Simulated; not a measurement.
```
GaP
1.0
    3.83279     0.00000     0.00000
   -1.91639     3.31929     0.00000
    0.00000     0.00000     6.31848
Ga P
2 2
Cartesian
  1.91639   1.10643   3.15963
  0.00000   2.21286   0.00039
  1.91639   1.10643   5.52197
  0.00000   2.21286   2.36272
```

All values below come from PBEsol, rigid bands (plane waves, PAW, scalar-relativistic). How the cell was made: cell and atoms relaxed with PBEsol.

Question: What conductivity effective mass do dilute electrons have at 300 K?

Answer: 0.199 (x), 0.199 (y), 0.43 (z) mₑ.

Question: What conductivity effective mass do dilute holes have at 300 K?

Answer: 0.54 (x), 0.54 (y), 0.91 (z) mₑ.

Question: And the band gap?

Answer: 1.29 eV at this level; semilocal functionals usually fall short of the measured gap.

Rigid bands, one relaxation time for all states, no polarons. Spin-orbit coupling is left out; where it splits the top of the valence band it changes the hole mass and lowers the gap by about a third of the splitting.

GaP (P6_3mc) is not the form stable at room temperature and pressure; it is a metastable, high-pressure, high- or low-temperature or hypothetical form.
